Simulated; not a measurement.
The structure below was relaxed with r2SCAN (PAW, no SOC).

```
Pt
1.0
    2.60354     0.00000     0.00000
    0.00000     2.60354     0.00000
    0.00000     0.00000     2.60354
Pt
1
Direct
  0.00000   0.00000   0.00000
```

Question: Find the space group and the Wyckoff positions.

Answer: Space group Pm-3m (No. 221); a = 2.6035 Å, b = 2.6035 Å, c = 2.6035 Å, α = 90.00°, β = 90.00°, γ = 90.00°

```tsv
atom	site	symmetry	x	y	z
Pt	1a	m-3m	0.0000	0.0000	0.0000
```

This simple cubic phase is hypothetical, since platinum is fcc: Pt was put in place of Te in trigonal tellurium (P3_121), and the cell relaxed to cubic symmetry. It was not tested for stability. No spin polarisation for Pt.
